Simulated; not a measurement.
Start of a relaxation of (YN)6/(ZrC)6 rock salt (001) superlattice on YN:

```yaml
crystal:
  lattice:
    - [3.46918, 0.00000, 0.00000]
    - [0.00000, 3.46918, 0.00000]
    - [0.00000, 0.00000, 28.41602]
  atoms:
    - { symbol: Y, position: [0.00000, 0.00000, 0.00000] }
    - { symbol: N, position: [0.50000, 0.50000, 0.00000] }
    - { symbol: Y, position: [0.50000, 0.50000, 0.08632] }
    - { symbol: N, position: [0.00000, 0.00000, 0.08632] }
    - { symbol: Y, position: [0.00000, 0.00000, 0.17264] }
    - { symbol: N, position: [0.50000, 0.50000, 0.17264] }
    - { symbol: Y, position: [0.50000, 0.50000, 0.25897] }
    - { symbol: N, position: [0.00000, 0.00000, 0.25897] }
    - { symbol: Y, position: [0.00000, 0.00000, 0.34529] }
    - { symbol: N, position: [0.50000, 0.50000, 0.34529] }
    - { symbol: Y, position: [0.50000, 0.50000, 0.43161] }
    - { symbol: N, position: [0.00000, 0.00000, 0.43161] }
    - { symbol: Zr, position: [0.00000, 0.00000, 0.51494] }
    - { symbol: C, position: [0.50000, 0.50000, 0.51494] }
    - { symbol: Zr, position: [0.50000, 0.50000, 0.59529] }
    - { symbol: C, position: [0.00000, 0.00000, 0.59529] }
    - { symbol: Zr, position: [0.00000, 0.00000, 0.67563] }
    - { symbol: C, position: [0.50000, 0.50000, 0.67563] }
    - { symbol: Zr, position: [0.50000, 0.50000, 0.75598] }
    - { symbol: C, position: [0.00000, 0.00000, 0.75598] }
    - { symbol: Zr, position: [0.00000, 0.00000, 0.83632] }
    - { symbol: C, position: [0.50000, 0.50000, 0.83632] }
    - { symbol: Zr, position: [0.50000, 0.50000, 0.91667] }
    - { symbol: C, position: [0.00000, 0.00000, 0.91667] }
```

Level of theory: PBE (plane waves to 420 eV, PAW). Spin–orbit coupling is left out. Its k-point mesh 11×11×2, Fermi–Dirac width 0.05 eV.

Held fixed: cell quantities a, b, angles; free forces relaxed under 0.02 eV/Å.

What does it relax into, and how much energy is released?

The energy falls by 0.081 eV, and the end has space group P4/nmm, which the start had and the run cannot lower.

```yaml
crystal:
  lattice:
    - [3.46918, 0.00000, 0.00000]
    - [0.00000, 3.46918, 0.00000]
    - [0.00000, 0.00000, 28.61477]
  atoms:
    - { symbol: Y, position: [0.00000, 0.00000, 0.00211] }
    - { symbol: N, position: [0.50000, 0.50000, 0.00050] }
    - { symbol: Y, position: [0.50000, 0.50000, 0.08752] }
    - { symbol: N, position: [0.00000, 0.00000, 0.08759] }
    - { symbol: Y, position: [0.00000, 0.00000, 0.17304] }
    - { symbol: N, position: [0.50000, 0.50000, 0.17288] }
    - { symbol: Y, position: [0.50000, 0.50000, 0.25857] }
    - { symbol: N, position: [0.00000, 0.00000, 0.25873] }
    - { symbol: Y, position: [0.00000, 0.00000, 0.34409] }
    - { symbol: N, position: [0.50000, 0.50000, 0.34402] }
    - { symbol: Y, position: [0.50000, 0.50000, 0.42950] }
    - { symbol: N, position: [0.00000, 0.00000, 0.43111] }
    - { symbol: Zr, position: [0.00000, 0.00000, 0.51320] }
    - { symbol: C, position: [0.50000, 0.50000, 0.51435] }
    - { symbol: Zr, position: [0.50000, 0.50000, 0.59455] }
    - { symbol: C, position: [0.00000, 0.00000, 0.59424] }
    - { symbol: Zr, position: [0.00000, 0.00000, 0.67526] }
    - { symbol: C, position: [0.50000, 0.50000, 0.67538] }
    - { symbol: Zr, position: [0.50000, 0.50000, 0.75635] }
    - { symbol: C, position: [0.00000, 0.00000, 0.75623] }
    - { symbol: Zr, position: [0.00000, 0.00000, 0.83706] }
    - { symbol: C, position: [0.50000, 0.50000, 0.83737] }
    - { symbol: Zr, position: [0.50000, 0.50000, 0.91841] }
    - { symbol: C, position: [0.00000, 0.00000, 0.91726] }
```
